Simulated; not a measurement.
We consider spinel ZnAl2O4, described by RPBE (plane waves, PAW).

Settings: plane-wave cutoff 520 eV, 8×8×8 k mesh, Fermi–Dirac smearing 0.01 eV, scalar-relativistic PAW data made under PBE.

Shape and atoms are relaxed at each volume.

The direct gap at Γ against volume; x = 100 ln(V/10.000 Å³). One gap is withheld.

```json
[
 {"V (Å³/atom)": "9.600", "x": "-4.08", "gap (eV)": "?"},
 {"V (Å³/atom)": "9.800", "x": "-2.02", "gap (eV)": "3.924"},
 {"V (Å³/atom)": "10.000", "x": "0.00", "gap (eV)": "3.778"},
 {"V (Å³/atom)": "10.200", "x": "1.98", "gap (eV)": "3.635"},
 {"V (Å³/atom)": "10.400", "x": "3.92", "gap (eV)": "3.497"}
]
```

Question: Fit a straight line to the rows shown, give the volume deformation potential and predict the withheld gap.

Answer: Means of the 4 rows: x̄ = 0.970, ȳ = 3.7085 eV. Σ(x − x̄)(y − ȳ) = -1.4099 and Σ(x − x̄)² = 19.604, so the slope is -0.0719 eV per unit of x, and dE_g/d ln V = -7.2 eV. At x = -4.08: 3.7085 + (-0.0719) × (-4.08 − (0.970)) = 4.072 eV. The run gives 4.074 eV, 0.002 eV above the line.

Note: the bulk modulus comes from volumes at which shape and atoms were relaxed.
